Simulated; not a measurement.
(GaP)5/(GaAs)1 wurtzite (10-10) superlattice on GaAs (GaP and GaAs held in this type, which need not be the stable form), space group Pmn2_1.

```yaml
crystal:
  lattice:
    - [4.05029, 0.00000, 0.00000]
    - [0.00000, 6.67414, 0.00000]
    - [0.00000, 0.00000, 19.98260]
  atoms:
    - { symbol: Ga, position: [0.00000, 0.00580, 0.99994] }
    - { symbol: P, position: [0.00000, 0.37441, 0.00111] }
    - { symbol: Ga, position: [0.50000, 0.50372, 0.05399] }
    - { symbol: P, position: [0.50000, 0.87498, 0.05219] }
    - { symbol: Ga, position: [0.50000, 0.00311, 0.16408] }
    - { symbol: P, position: [0.50000, 0.37497, 0.16595] }
    - { symbol: Ga, position: [0.00000, 0.50328, 0.21908] }
    - { symbol: P, position: [0.00000, 0.87494, 0.21712] }
    - { symbol: Ga, position: [0.00000, 0.00327, 0.32901] }
    - { symbol: P, position: [0.00000, 0.37501, 0.33102] }
    - { symbol: Ga, position: [0.50000, 0.50327, 0.38408] }
    - { symbol: P, position: [0.50000, 0.87501, 0.38207] }
    - { symbol: Ga, position: [0.50000, 0.00328, 0.49401] }
    - { symbol: P, position: [0.50000, 0.37494, 0.49597] }
    - { symbol: Ga, position: [0.00000, 0.50311, 0.54901] }
    - { symbol: P, position: [0.00000, 0.87497, 0.54714] }
    - { symbol: Ga, position: [0.00000, 0.00372, 0.65910] }
    - { symbol: P, position: [0.00000, 0.37498, 0.66090] }
    - { symbol: Ga, position: [0.50000, 0.50580, 0.71315] }
    - { symbol: P, position: [0.50000, 0.87441, 0.71197] }
    - { symbol: Ga, position: [0.50000, 0.99277, 0.82486] }
    - { symbol: As, position: [0.50000, 0.36973, 0.82901] }
    - { symbol: Ga, position: [0.00000, 0.49277, 0.88823] }
    - { symbol: As, position: [0.00000, 0.86973, 0.88408] }
```

Calculation: PBE (plane waves to 420 eV, PAW). Spin–orbit coupling is left out; PBE gaps are too small against experiment. Its k-point mesh 8×5×2, Fermi–Dirac width 0.01 eV.

**Question.** List the levels next to the gap at Γ of this cell's own (folded) zone, from the top of the valence band (the table ends after a fixed count of bands, which can cut a degenerate set).

**Answer.** 
```json
[
 {"band": "v4", "E − E_v (eV)": "-0.550"},
 {"band": "v3", "E − E_v (eV)": "-0.348"},
 {"band": "v2", "E − E_v (eV)": "-0.128"},
 {"band": "v1", "E − E_v (eV)": "0.000"},
 {"band": "c1", "E − E_v (eV)": "0.657"},
 {"band": "c2", "E − E_v (eV)": "1.077"},
 {"band": "c3", "E − E_v (eV)": "1.125"},
 {"band": "c4", "E − E_v (eV)": "1.307"}
]
```
